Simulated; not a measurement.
Worked example: relaxation of the atoms of C (graphite with one layer per cell, C2/m, 2 atoms in the cell).

Method: LDA (PW92), default PAW files made with PBE (plane waves).

The change in words: one atom moved by 0.15 angstrom; relax: default → atoms; relax.f_tol: default → 0.005 eV/Å. Reference geometry:
```xyz
2
Lattice="2.1209 -1.2246 0.0000 2.1209 1.2246 0.0000 -1.3749 0.0000 3.4923" Properties=species:S:1:pos:R:3 pbc="T T T"
C      3.5349     0.0000     0.0003
C     -0.6679     0.0000     3.4920
```

Reference input (self-consistent single point, DFT, LDA (PW92), plane waves, default PAW files made with PBE): basis.ecutwfc = 30.9 Ry; kpoints.mp_grid.grid = 12 12 7; hamiltonian.xc = lda; hamiltonian.pseudopotentials = {kind: paw} (the program's default PAW files); scf.occupations.method = fermi_dirac; scf.occupations.width = 0.0073 Ry. This run's input differs from it in these lines:

```diff
@@ -6,3 +6,3 @@
   atoms:
-    - { symbol: C, position: [0.833360, 0.833360, 0.000090] }
+    - { symbol: C, position: [0.847282, 0.847282, 0.043041] }
     - { symbol: C, position: [0.166640, 0.166640, 0.999910] }
@@ -17,2 +17,4 @@
   occupations: { method: fermi_dirac, width: 0.0073 Ry }
+relax:
+  f_tol: 0.005
 output:
```

Log, with long lists cut:

```
   [... SCF lines of the steps left out ...]
relax step   1: F+E_penalty+E_count = -485.76756308 eV  Δ(F+E_penalty+E_count) = +0.000e0 eV  max|allowed force component| = 2.606e0 eV/Å  Δτ_max = 0.0000 Å  (6 SCF iters, dr2 threshold 6.25e-7 eV, accepted)
relax step   2: F+E_penalty+E_count = -485.96206808 eV  Δ(F+E_penalty+E_count) = -1.945e-1 eV  max|allowed force component| = 8.801e-2 eV/Å  Δτ_max = 0.0773 Å  (6 SCF iters, dr2 threshold 1.00e-4 eV, accepted)
relax step   3: F+E_penalty+E_count = -485.96229030 eV  Δ(F+E_penalty+E_count) = -2.222e-4 eV  max|allowed force component| = 1.314e-3 eV/Å  Δτ_max = 0.0025 Å  (6 SCF iters, dr2 threshold 4.84e-7 eV, accepted)
relax step   4: F+E_penalty+E_count = -485.96229030 eV  Δ(F+E_penalty+E_count) = +0.000e0 eV  max|allowed force component| = 1.313e-3 eV/Å  Δτ_max = 0.0000 Å  (6 SCF iters, accepted)
the relaxation is at rest under the 4 symmetry operations that the run kept from its start: a minimum is not shown …
Stability not checked: this state was not tested for a lower state beside it, because too few of the mixer's solves of this state at the end of the SCF gave a …
Free energy (F): -485.962290 eV
Internal energy: -485.961009 eV  (E = F + TS)
E sigma→0 (E₀):  -485.961650 eV
Entropy (-TS):   -0.001281 eV (-0.641 meV/atom)
Fermi energy:    6.398172 eV
--- Forces (eV/Å), atoms counted from 1 ---
  atom   1  C      0.00003292    -0.00000000     0.00131347
   [... lines left out ...]
--- Relaxed structure (4 steps of the walk, 4 accepted, 0 SCFs on fresh bases) ---
  F+E_penalty+E_count = -485.96229030 eV   max|allowed force component| = 1.313e-3 eV/Å
  atoms:
    - { symbol: C, position: [0.8403413882926701, 0.8403413882926701, 0.021624678801615237] }
    - { symbol: C, position: [0.17358061170732972, 0.17358061170732972, 1.0213263211983847] }
```

The run converged.  The full log also holds: “iter 4 did not close the SCF: its close was put off for the readings that it lacked (scf_convergence_deferred on its scf_iter line)”. The full log also holds: “iter 3 did not close the SCF: its close was put off for the readings that it lacked (scf_convergence_deferred on its scf_iter line)”.

Summary of the result:
Free energy E − TS (on the zero of these files): -485.9623 eV
Gap on the k-point mesh: 0.49 eV (an artefact of the mesh: graphite is a semimetal, and its bands touch between the mesh's points)
Pressure: -1.68 GPa
Largest force (vector length): 0.001 eV/Å
Relaxation steps: 4

The starting cell comes from a database of computed structures (which also holds hypothetical and non-ambient phases and stackings), without a prior relaxation at this level. Its lattice was rescaled by up to half a per cent. For this run, on top of that: one atom moved by 0.15 angstrom. The relaxation keeps the symmetry of its start, so its end need not be a minimum. The program's pressure includes its estimate of the finite-basis (Pulay) stress. Without the estimate this run gives -2.36 GPa.

Keys are those of the program.
